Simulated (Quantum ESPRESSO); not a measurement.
Quantum ESPRESSO run on Cs₂WBr₆ (Fm-3m, 9 atoms in the cell): self-consistent single point

Method: PBEsol, PseudoDojo standard norm-conserving (PBESOL) pseudopotentials (plane waves; Quantum ESPRESSO 7.5).

This input was run:

```fortran
&control
  calculation = 'scf'
  prefix = 'scf'
  outdir = './tmp'
  pseudo_dir = './'
  tprnfor = .true.
  tstress = .true.
/
&system
  ibrav = 0
  nat = 9
  ntyp = 3
  ecutwfc = 75
  occupations = 'smearing'
  smearing = 'methfessel-paxton'
  degauss = 0.0036749
/
&electrons
  conv_thr = 1e-10
/
ATOMIC_SPECIES
W    183.8400  W.upf
Br    79.9040  Br.upf
Cs   132.9055  Cs.upf
ATOMIC_POSITIONS crystal
W     0.0000000000    0.0000000000    0.0000000000
Br    0.7632200000    0.2367800000    0.2367800000
Br    0.2367800000    0.7632200000    0.2367800000
Br    0.2367800000    0.7632200000    0.7632200000
Br    0.7632200000    0.2367800000    0.7632200000
Br    0.2367800000    0.2367800000    0.7632200000
Br    0.7632200000    0.7632200000    0.2367800000
Cs    0.2500000000    0.2500000000    0.2500000000
Cs    0.7500000000    0.7500000000    0.7500000000
K_POINTS automatic
3 3 3  0 0 0
CELL_PARAMETERS angstrom
   0.0000000000     5.3665000000     5.3665000000
   5.3665000000     0.0000000000     5.3665000000
   5.3665000000     5.3665000000     0.0000000000
```

Log, with long lists cut:

```
     Message from routine setup:
     using ibrav=0 with symmetry is DISCOURAGED, use correct ibrav instead
     G-vector sticks info
     --------------------
     sticks:   dense  smooth     PW     G-vecs:    dense   smooth      PW
     Sum        4267    4267   1147               183239   183239   25269

     bravais-lattice index     =            0
     lattice parameter (alat)  =      14.3418  a.u.
     unit-cell volume          =    2085.9313 (a.u.)^3
     number of atoms/cell      =            9
     number of atomic types    =            3
     number of electrons       =        74.00
     number of Kohn-Sham states=           44
     kinetic-energy cutoff     =      75.0000  Ry
     charge density cutoff     =     300.0000  Ry
     scf convergence threshold =      1.0E-10
     mixing beta               =       0.7000
     number of iterations used =            8  plain     mixing
     Exchange-correlation= PBESOL
                           (   1   4  10   8   0   0   0)

     crystal axes: (cart. coord. in units of alat)
               a(1) = (   0.000000   0.707107   0.707107 )
               a(2) = (   0.707107   0.000000   0.707107 )
               a(3) = (   0.707107   0.707107   0.000000 )

     reciprocal axes: (cart. coord. in units 2 pi/alat)
               b(1) = ( -0.707107  0.707107  0.707107 )
               b(2) = (  0.707107 -0.707107  0.707107 )
               b(3) = (  0.707107  0.707107 -0.707107 )

     ./W.upf
     Pseudo is Norm-conserving + core correction, Zval = 14.0
     Using radial grid of 1396 points,  8 beta functions with:

     ./Br.upf
     Pseudo is Norm-conserving + core correction, Zval =  7.0
     Using radial grid of 1098 points,  6 beta functions with:

     ./Cs.upf
     Pseudo is Norm-conserving + core correction, Zval =  9.0
     Using radial grid of 2384 points,  8 beta functions with:

     atomic species   valence    mass     pseudopotential
     W                14.00   183.84000     W ( 1.00)
     Br                7.00    79.90400     Br( 1.00)
     Cs                9.00   132.90550     Cs( 1.00)

     48 Sym. Ops., with inversion, found

   Cartesian axes

     site n.     atom                  positions (alat units)
         1        W      tau(   1) = (   0.0000000   0.0000000   0.0000000  )
         2        Br     tau(   2) = (   0.3348575   0.7071068   0.7071068  )
         3        Br     tau(   3) = (   0.7071068   0.3348575   0.7071068  )
         4        Br     tau(   4) = (   1.0793561   0.7071068   0.7071068  )
         5        Br     tau(   5) = (   0.7071068   1.0793561   0.7071068  )
         6        Br     tau(   6) = (   0.7071068   0.7071068   0.3348575  )
         7        Br     tau(   7) = (   0.7071068   0.7071068   1.0793561  )
         8        Cs     tau(   8) = (   0.3535534   0.3535534   0.3535534  )
         9        Cs     tau(   9) = (   1.0606602   1.0606602   1.0606602  )

     number of k points=     4  Methfessel-Paxton smearing, width (Ry)=  0.0037
                       cart. coord. in units 2pi/alat
        k(    1) = (   0.0000000   0.0000000   0.0000000), wk =   0.0740741
        k(    2) = (   0.2357023   0.2357023  -0.2357023), wk =   0.5925926
        k(    3) = (   0.4714045   0.0000000   0.0000000), wk =   0.4444444
        k(    4) = (  -0.0000000  -0.4714045   0.4714045), wk =   0.8888889

     Dense  grid:   183239 G-vectors     FFT dimensions: (  80,  80,  80)

     Initial potential from superposition of free atoms

     starting charge      73.9263, renormalised to      74.0000

     Self-consistent Calculation

     iteration #  1     ecut=    75.00 Ry     beta= 0.70
     Davidson diagonalization with overlap
     ethr =  1.00E-02,  avg # of iterations =  4.8

     Threshold (ethr) on eigenvalues was too large:
     Diagonalizing with lowered threshold

     Davidson diagonalization with overlap
     ethr =  2.71E-04,  avg # of iterations =  6.0

     total energy              =    -434.34294759 Ry
     estimated scf accuracy    <       0.18911489 Ry

     iteration #  2     ecut=    75.00 Ry     beta= 0.70
     Davidson diagonalization with overlap
     ethr =  2.56E-04,  avg # of iterations =  4.8

     total energy              =    -434.21008540 Ry
     estimated scf accuracy    <       1.35612437 Ry

     iteration #  3     ecut=    75.00 Ry     beta= 0.70
     Davidson diagonalization with overlap
     ethr =  2.56E-04,  avg # of iterations =  3.0

     total energy              =    -434.43696067 Ry
     estimated scf accuracy    <       0.03922045 Ry

   [... 6 blocks of this kind left out ...]

     iteration # 10     ecut=    75.00 Ry     beta= 0.70
     Davidson diagonalization with overlap
     ethr =  2.27E-10,  avg # of iterations =  3.0

     total energy              =    -434.44080965 Ry
     estimated scf accuracy    <       0.00000005 Ry

     iteration # 11     ecut=    75.00 Ry     beta= 0.70
     Davidson diagonalization with overlap
     ethr =  6.61E-11,  avg # of iterations =  3.5

     End of self-consistent calculation

          k = 0.0000 0.0000 0.0000 ( 22995 PWs)   bands (ev):

   -70.1154 -34.2649 -34.2649 -34.2649 -16.2818 -16.2667 -10.6568 -10.0390
   -10.0390 -10.0390  -9.9996  -9.9996  -3.2960  -3.2960  -3.2960  -3.1540
    -3.1540  -3.1540  -1.0375   0.5816   0.5816   0.7680   0.7680   0.7680
     0.8513   0.8513   0.8513   2.3377   2.3377   2.3377   2.9097   2.9097
     2.9097   3.1625   3.1625   3.1625   5.0610   5.0610   5.0610   8.0255
     8.2174   8.2174   8.6213   8.6214

          k = 0.2357 0.2357-0.2357 ( 22871 PWs)   bands (ev):

   -70.1154 -34.2649 -34.2649 -34.2649 -16.2772 -16.2697 -10.6088 -10.1229
   -10.0463 -10.0463  -9.9960  -9.9960  -3.2284  -3.2284  -3.1539  -3.1539
    -3.1419  -3.0792  -0.7739   0.3886   0.3886   0.5529   0.6456   0.8027
     0.8027   1.1704   1.1704   2.0634   2.0634   2.1249   2.4786   2.8305
     2.8305   2.8694   2.8694   2.9805   5.1156   5.2176   5.2176   7.9219
     7.9219   9.0715   9.3547   9.5172

   [... 2 blocks of this kind left out ...]

     the Fermi energy is     5.1637 ev

!    total energy              =    -434.44080966 Ry
     estimated scf accuracy    <          5.1E-11 Ry
     smearing contrib. (-TS)   =       0.00017512 Ry
     internal energy E=F+TS    =    -434.44098478 Ry

     The total energy is F=E-TS. E is the sum of the following terms:
     one-electron contribution =    -146.14146406 Ry
     hartree contribution      =      97.06261903 Ry
     xc contribution           =    -121.92590858 Ry
     ewald contribution        =    -263.43623117 Ry

     convergence has been achieved in  11 iterations

     Forces acting on atoms (cartesian axes, Ry/au):

     atom    1 type  1   force =     0.00000000    0.00000000    0.00000000
     atom    2 type  2   force =    -0.00983327    0.00000000    0.00000000
     atom    3 type  2   force =     0.00000000   -0.00983327    0.00000000
     atom    4 type  2   force =     0.00983327    0.00000000    0.00000000
     atom    5 type  2   force =     0.00000000    0.00983327    0.00000000
     atom    6 type  2   force =     0.00000000    0.00000000   -0.00983327
     atom    7 type  2   force =     0.00000000    0.00000000    0.00983327
     atom    8 type  3   force =     0.00000000   -0.00000000   -0.00000000
     atom    9 type  3   force =     0.00000000    0.00000000    0.00000000

     Total force =     0.024086     Total SCF correction =     0.000014

          total   stress  (Ry/bohr**3)                   (kbar)     P=      -12.23
  -0.00008316   0.00000000  -0.00000000          -12.23        0.00       -0.00
   0.00000000  -0.00008316   0.00000000            0.00      -12.23        0.00
  -0.00000000   0.00000000  -0.00008316           -0.00        0.00      -12.23

   JOB DONE.
```

The run converged in 11 iterations.

The starting cell comes from a database of published, mostly measured structures (it also holds non-ambient and calculated ones), without a prior relaxation at this level. Spin polarisation is off, though W⁴⁺ (5d²) has unpaired electrons: the run describes a non-magnetic metal with a partly filled t2g band, not the magnetic ground state. Spin–orbit coupling, strong in W, is left out too.

Cost on one core of a shared machine: roughly 3 min.
